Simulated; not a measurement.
Ir: response to strain

The reference is Ir in the fcc (Cu type) structure (space group Fm-3m, No. 225; a = 3.8311 Å; relaxed with 0.1 eV smearing). Axes: x, y, z lie along the cube axes.

Strains are applied to the cell and any free atomic positions relax.

The values are results of PBEsol/PAW, without spin-orbit coupling, not measurements.

Candidates:
(a) uniaxial strain ε_zz = +2.00 %
(b) uniaxial strain ε_zz = +0.50 %
(c) uniaxial strain ε_zz = −1.50 %
(d) uniaxial strain ε_zz = +1.00 %

Notes on the quantities. energy relative to the base: free energy F.

Problem. Order them by energy relative to the base, highest first.

Solution. (a) uniaxial strain ε_zz = +2.00 % (+11 meV/atom), (c) uniaxial strain ε_zz = −1.50 % (+6.6 meV/atom), (d) uniaxial strain ε_zz = +1.00 % (+2.8 meV/atom), (b) uniaxial strain ε_zz = +0.50 % (+0.7 meV/atom)

Whether these cells are dynamically stable was not tested. The final runs are not spin-polarised.
